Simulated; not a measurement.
## The (100) surface of germanium, 2 pairs of surface atoms bonded, F on every dangling bond (bottom of the slab: built like the top, H on every dangling bond, free)

These are HSE06, at the PBE geometry (plane waves to 420 eV, PAW) values and carry that method's errors.

Model: 44-atom slab, 14.7 Å thick at the start with caps and adatoms, 2x2x1 mesh, Fermi-Dirac 0.025 eV, dipole correction, single point; on the structure that PBE left under its start's symmetry; no spin, no spin-orbit, no U. It is one candidate, not shown to be the stable structure of the face.

```
Item                                                                          Result
-----------------------------------------------  -----------------------------------
gap of the slab on its k-mesh                                                1.35 eV
highest filled level below the top vacuum level                              7.65 eV
cost                                             about 3 core-hours (a rough figure)
```
